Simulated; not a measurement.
wurtzite GaAs, (0001) cell, strained to GaAs -2.0% (GaAs held in this type, which need not be the stable form; held in plane at the lattice of GaAs strained by -2 %): strain -2.00 and -2.00 % in plane, +0.72 % along the normal after relaxing.

```xyz
4
Lattice="3.9686 0.0000 0.0000 -1.9843 3.4369 0.0000 0.0000 0.0000 6.7219" Properties=species:S:1:pos:R:3 pbc="T T T"
Ga     0.0000     2.2913     0.0188
As     0.0000     2.2913     2.5087
Ga     1.9843     1.1456     3.3797
As     1.9843     1.1456     5.8696
```

Values marked by level come from PBE (plane waves to 420 eV, PAW); HSE06 (plane waves to 420 eV, PAW); HSE06 with spin-orbit coupling (plane waves to 420 eV, PAW). Geometries and values that name no level are of the first. Values not marked SOC have no spin–orbit coupling; PBE gaps are too small against experiment. Its k-point mesh 6×6×3, Fermi–Dirac width 0.01 eV. HSE06 ran on meshes of its own (6×6×3); its edges and gaps are taken over the mesh and over extra points off it, mostly where PBE has its edges.

All levels ran on one geometry.

```json
[
 {"level": "HSE06", "mesh": "6×6×3", "gap (eV)": "1.14", "valence edge over the mean potential (eV)": "1.60", "conduction edge (eV)": "2.74"},
 {"level": "HSE06+SOC", "mesh": "6×6×3", "gap (eV)": "1.02", "valence edge over the mean potential (eV)": "1.72", "conduction edge (eV)": "2.74"}
]
```
